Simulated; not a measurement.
Cell and atoms of amorphous Hf10Si10O31N6: The frame is taken from the quench, at a set temperature of 300 K (mean kinetic temperature of the stretch 363 K), run with the CHGNet potential and a short-range wall. O and N atoms were pushed apart under 1.9 Å during the dynamics, to hinder bonds among them. The volume is set by the preparation, not predicted. It is a model cell: composition and starting density were chosen by hand, and all elements were melted together. The stretch lasted under a few ps.

```
Hf10N6O31Si10
1.0
    9.26843     0.00000     0.00000
    0.00000     9.26843     0.00000
    0.00000     0.00000     9.26843
Hf Si O N
10 10 31 6
Direct
  0.08895   0.88114   0.31435
  0.32164   0.34305   0.20719
  0.91484   0.64520   0.46547
  0.92394   0.46607   0.84939
  0.97942   0.17803   0.11920
  0.74174   0.69298   0.14155
  0.16080   0.70818   0.70058
  0.55143   0.90688   0.52550
  0.54163   0.53451   0.39613
  0.79360   0.14783   0.78989
  0.23150   0.89799   0.00981
  0.53092   0.64062   0.73704
  0.62059   0.20276   0.21583
  0.54556   0.00354   0.00462
  0.31483   0.41283   0.83755
  0.32992   0.22584   0.55591
  0.05369   0.31747   0.41095
  0.81551   0.78802   0.73160
  0.82568   0.11694   0.43713
  0.38745   0.70920   0.22823
  0.54850   0.36716   0.24499
  0.58269   0.53587   0.61005
  0.32368   0.54608   0.27190
  0.65266   0.11014   0.37172
  0.65882   0.90521   0.08937
  0.60819   0.11243   0.87217
  0.31982   0.27947   0.72295
  0.14682   0.81944   0.87619
  0.48419   0.11542   0.14412
  0.76358   0.79811   0.56283
  0.93315   0.75061   0.24984
  0.73907   0.58299   0.34252
  0.76969   0.06850   0.59699
  0.39484   0.93551   0.94449
  0.76147   0.23659   0.12608
  0.81181   0.35421   0.71933
  0.86380   0.92790   0.82421
  0.37885   0.34444   0.43955
  0.66854   0.70298   0.81659
  0.40895   0.06388   0.55774
  0.52603   0.64498   0.13319
  0.44666   0.78279   0.66746
  0.15893   0.19442   0.49620
  0.05097   0.47363   0.48286
  0.15274   0.49737   0.80452
  0.11410   0.01601   0.07656
  0.87228   0.28586   0.42999
  0.97163   0.24717   0.91348
  0.32428   0.35575   0.00034
  0.82150   0.54250   0.01878
  0.42009   0.55644   0.83212
  0.93385   0.03998   0.31371
  0.09032   0.32719   0.23245
  0.94298   0.65620   0.70820
  0.47912   0.75844   0.38688
  0.25087   0.80223   0.16416
  0.09929   0.78209   0.50822
```

Level of theory: PBE, scalar-relativistic without spin-orbit coupling (plane waves to 420 eV, PAW). Sampling: the zone centre alone; Fermi-Dirac width 0.02 eV; no spin polarisation.

Problem. What static pressure (without the ions' kinetic part) does the frame have on this sampling and cutoff?

Solution. 1.84 GPa

Problem. Give the DFT forces beside those of the CHGNet potential, and the mean absolute difference of the components.

Solution. 
```json
[
 {"atom": "Hf1", "Fx": "-0.57", "Fy": "0.58", "Fz": "-0.61", "Fx CHGNet": "-0.01", "Fy CHGNet": "0.57", "Fz CHGNet": "-0.71"},
 {"atom": "Hf2", "Fx": "-0.91", "Fy": "0.37", "Fz": "0.56", "Fx CHGNet": "-0.73", "Fy CHGNet": "0.10", "Fz CHGNet": "0.80"},
 {"atom": "Hf3", "Fx": "1.22", "Fy": "-0.35", "Fz": "0.91", "Fx CHGNet": "1.16", "Fy CHGNet": "-0.16", "Fz CHGNet": "0.64"},
 {"atom": "Hf4", "Fx": "0.94", "Fy": "-0.13", "Fz": "-0.36", "Fx CHGNet": "0.65", "Fy CHGNet": "-0.22", "Fz CHGNet": "-0.29"},
 {"atom": "Hf5", "Fx": "-1.08", "Fy": "-0.25", "Fz": "1.52", "Fx CHGNet": "-0.85", "Fy CHGNet": "0.01", "Fz CHGNet": "0.87"},
 {"atom": "Hf6", "Fx": "-0.72", "Fy": "0.43", "Fz": "-0.56", "Fx CHGNet": "-0.58", "Fy CHGNet": "0.61", "Fz CHGNet": "-0.75"},
 {"atom": "Hf7", "Fx": "-0.02", "Fy": "-0.69", "Fz": "0.61", "Fx CHGNet": "0.52", "Fy CHGNet": "-0.59", "Fz CHGNet": "0.59"},
 {"atom": "Hf8", "Fx": "-0.41", "Fy": "0.30", "Fz": "-0.66", "Fx CHGNet": "-0.32", "Fy CHGNet": "0.67", "Fz CHGNet": "-0.24"},
 {"atom": "Hf9", "Fx": "-1.18", "Fy": "-0.81", "Fz": "1.39", "Fx CHGNet": "-1.34", "Fy CHGNet": "-0.57", "Fz CHGNet": "1.46"},
 {"atom": "Hf10", "Fx": "2.02", "Fy": "0.25", "Fz": "0.92", "Fx CHGNet": "1.46", "Fy CHGNet": "0.24", "Fz CHGNet": "0.86"},
 {"atom": "Si11", "Fx": "-0.21", "Fy": "-0.32", "Fz": "-0.07", "Fx CHGNet": "-0.41", "Fy CHGNet": "-0.19", "Fz CHGNet": "-0.26"},
 {"atom": "Si12", "Fx": "0.55", "Fy": "1.24", "Fz": "-2.08", "Fx CHGNet": "0.27", "Fy CHGNet": "1.02", "Fz CHGNet": "-2.08"},
 {"atom": "Si13", "Fx": "0.31", "Fy": "0.90", "Fz": "1.85", "Fx CHGNet": "-0.06", "Fy CHGNet": "0.79", "Fz CHGNet": "1.71"},
 {"atom": "Si14", "Fx": "-0.59", "Fy": "1.24", "Fz": "-0.08", "Fx CHGNet": "-0.26", "Fy CHGNet": "1.25", "Fz CHGNet": "-0.15"},
 {"atom": "Si15", "Fx": "-1.95", "Fy": "0.62", "Fz": "-0.10", "Fx CHGNet": "-1.62", "Fy CHGNet": "0.69", "Fz CHGNet": "-0.40"},
 {"atom": "Si16", "Fx": "-1.24", "Fy": "-2.09", "Fz": "-0.10", "Fx CHGNet": "-0.84", "Fy CHGNet": "-2.08", "Fz CHGNet": "-0.27"},
 {"atom": "Si17", "Fx": "-1.43", "Fy": "-0.82", "Fz": "0.37", "Fx CHGNet": "-1.03", "Fy CHGNet": "-0.91", "Fz CHGNet": "0.21"},
 {"atom": "Si18", "Fx": "-0.12", "Fy": "-0.67", "Fz": "1.96", "Fx CHGNet": "-0.19", "Fy CHGNet": "-0.64", "Fz CHGNet": "1.89"},
 {"atom": "Si19", "Fx": "-0.80", "Fy": "0.22", "Fz": "-1.85", "Fx CHGNet": "-1.04", "Fy CHGNet": "0.00", "Fz CHGNet": "-1.46"},
 {"atom": "Si20", "Fx": "1.05", "Fy": "-0.15", "Fz": "-0.02", "Fx CHGNet": "0.78", "Fy CHGNet": "-0.54", "Fz CHGNet": "0.06"},
 {"atom": "O21", "Fx": "0.68", "Fy": "-1.51", "Fz": "-0.61", "Fx CHGNet": "0.48", "Fy CHGNet": "-1.16", "Fz CHGNet": "-0.38"},
 {"atom": "O22", "Fx": "-0.26", "Fy": "-0.72", "Fz": "-1.79", "Fx CHGNet": "-0.22", "Fy CHGNet": "-0.64", "Fz CHGNet": "-1.84"},
 {"atom": "O23", "Fx": "0.05", "Fy": "0.02", "Fz": "0.30", "Fx CHGNet": "0.12", "Fy CHGNet": "0.19", "Fz CHGNet": "0.31"},
 {"atom": "O24", "Fx": "-0.27", "Fy": "0.28", "Fz": "-1.13", "Fx CHGNet": "-0.08", "Fy CHGNet": "0.25", "Fz CHGNet": "-1.08"},
 {"atom": "O25", "Fx": "0.84", "Fy": "-0.93", "Fz": "-0.30", "Fx CHGNet": "0.82", "Fy CHGNet": "-1.11", "Fz CHGNet": "-0.19"},
 {"atom": "O26", "Fx": "-1.32", "Fy": "-1.13", "Fz": "1.46", "Fx CHGNet": "-1.08", "Fy CHGNet": "-0.96", "Fz CHGNet": "1.49"},
 {"atom": "O27", "Fx": "0.77", "Fy": "0.81", "Fz": "0.45", "Fx CHGNet": "0.65", "Fy CHGNet": "0.88", "Fz CHGNet": "0.51"},
 {"atom": "O28", "Fx": "0.77", "Fy": "0.46", "Fz": "0.07", "Fx CHGNet": "0.82", "Fy CHGNet": "0.25", "Fz CHGNet": "0.03"},
 {"atom": "O29", "Fx": "-0.18", "Fy": "0.24", "Fz": "-0.85", "Fx CHGNet": "-0.08", "Fy CHGNet": "0.25", "Fz CHGNet": "-0.91"},
 {"atom": "O30", "Fx": "-1.35", "Fy": "0.57", "Fz": "-0.92", "Fx CHGNet": "-0.82", "Fy CHGNet": "0.38", "Fz CHGNet": "-0.87"},
 {"atom": "O31", "Fx": "-0.05", "Fy": "-0.71", "Fz": "0.66", "Fx CHGNet": "-0.09", "Fy CHGNet": "-0.67", "Fz CHGNet": "0.62"},
 {"atom": "O32", "Fx": "0.77", "Fy": "0.09", "Fz": "-0.76", "Fx CHGNet": "0.52", "Fy CHGNet": "0.05", "Fz CHGNet": "-0.63"},
 {"atom": "O33", "Fx": "0.06", "Fy": "-0.13", "Fz": "-0.72", "Fx CHGNet": "0.28", "Fy CHGNet": "-0.17", "Fz CHGNet": "-0.86"},
 {"atom": "O34", "Fx": "-0.55", "Fy": "0.26", "Fz": "0.20", "Fx CHGNet": "-0.68", "Fy CHGNet": "0.23", "Fz CHGNet": "0.32"},
 {"atom": "O35", "Fx": "0.93", "Fy": "-0.89", "Fz": "-0.66", "Fx CHGNet": "1.13", "Fy CHGNet": "-0.90", "Fz CHGNet": "-0.61"},
 {"atom": "O36", "Fx": "-1.07", "Fy": "-0.36", "Fz": "0.20", "Fx CHGNet": "-0.50", "Fy CHGNet": "-0.33", "Fz CHGNet": "0.37"},
 {"atom": "O37", "Fx": "-0.66", "Fy": "0.27", "Fz": "-0.37", "Fx CHGNet": "-0.48", "Fy CHGNet": "0.12", "Fz CHGNet": "-0.52"},
 {"atom": "O38", "Fx": "0.69", "Fy": "0.02", "Fz": "0.74", "Fx CHGNet": "0.70", "Fy CHGNet": "0.14", "Fz CHGNet": "0.42"},
 {"atom": "O39", "Fx": "2.43", "Fy": "1.48", "Fz": "0.89", "Fx CHGNet": "2.41", "Fy CHGNet": "1.38", "Fz CHGNet": "0.89"},
 {"atom": "O40", "Fx": "-0.28", "Fy": "1.24", "Fz": "-0.43", "Fx CHGNet": "-0.04", "Fy CHGNet": "1.13", "Fz CHGNet": "-0.29"},
 {"atom": "O41", "Fx": "0.50", "Fy": "0.36", "Fz": "0.14", "Fx CHGNet": "0.57", "Fy CHGNet": "0.52", "Fz CHGNet": "0.17"},
 {"atom": "O42", "Fx": "-0.55", "Fy": "-0.36", "Fz": "1.04", "Fx CHGNet": "-0.62", "Fy CHGNet": "-0.14", "Fz CHGNet": "0.62"},
 {"atom": "O43", "Fx": "-0.07", "Fy": "0.54", "Fz": "0.24", "Fx CHGNet": "-0.50", "Fy CHGNet": "0.66", "Fz CHGNet": "0.08"},
 {"atom": "O44", "Fx": "0.10", "Fy": "1.81", "Fz": "0.58", "Fx CHGNet": "0.05", "Fy CHGNet": "1.93", "Fz CHGNet": "0.58"},
 {"atom": "O45", "Fx": "1.17", "Fy": "-0.60", "Fz": "0.20", "Fx CHGNet": "0.86", "Fy CHGNet": "-0.47", "Fz CHGNet": "0.26"},
 {"atom": "O46", "Fx": "1.00", "Fy": "0.14", "Fz": "-0.27", "Fx CHGNet": "0.83", "Fy CHGNet": "0.19", "Fz CHGNet": "-0.30"},
 {"atom": "O47", "Fx": "0.96", "Fy": "0.01", "Fz": "0.61", "Fx CHGNet": "1.08", "Fy CHGNet": "-0.17", "Fz CHGNet": "0.26"},
 {"atom": "O48", "Fx": "-0.39", "Fy": "-0.03", "Fz": "-0.42", "Fx CHGNet": "-0.36", "Fy CHGNet": "0.02", "Fz CHGNet": "-0.14"},
 {"atom": "O49", "Fx": "-0.05", "Fy": "-0.15", "Fz": "-0.71", "Fx CHGNet": "-0.03", "Fy CHGNet": "-0.19", "Fz CHGNet": "-0.41"},
 {"atom": "O50", "Fx": "0.25", "Fy": "0.46", "Fz": "-0.01", "Fx CHGNet": "0.20", "Fy CHGNet": "0.49", "Fz CHGNet": "0.01"},
 {"atom": "O51", "Fx": "-1.75", "Fy": "-1.60", "Fz": "1.09", "Fx CHGNet": "-1.66", "Fy CHGNet": "-1.66", "Fz CHGNet": "1.21"},
 {"atom": "N52", "Fx": "0.84", "Fy": "-0.13", "Fz": "0.17", "Fx CHGNet": "0.31", "Fy CHGNet": "0.13", "Fz CHGNet": "0.61"},
 {"atom": "N53", "Fx": "1.90", "Fy": "-0.54", "Fz": "-0.58", "Fx CHGNet": "1.33", "Fy CHGNet": "-0.66", "Fz CHGNet": "-0.35"},
 {"atom": "N54", "Fx": "-0.29", "Fy": "-0.51", "Fz": "0.45", "Fx CHGNet": "-0.74", "Fy CHGNet": "-0.45", "Fz CHGNet": "0.57"},
 {"atom": "N55", "Fx": "-0.30", "Fy": "0.11", "Fz": "-1.19", "Fx CHGNet": "-0.32", "Fy CHGNet": "-0.36", "Fz CHGNet": "-1.36"},
 {"atom": "N56", "Fx": "-0.14", "Fy": "0.61", "Fz": "0.09", "Fx CHGNet": "-0.04", "Fy CHGNet": "0.42", "Fz CHGNet": "0.20"},
 {"atom": "N57", "Fx": "-0.06", "Fy": "0.66", "Fz": "-1.48", "Fx CHGNet": "-0.44", "Fy CHGNet": "0.37", "Fz CHGNet": "-1.27"}
]
```
(forces in eV/Å)
Mean absolute difference 0.169 eV/Å against an r.m.s. DFT component of 0.85 eV/Å.
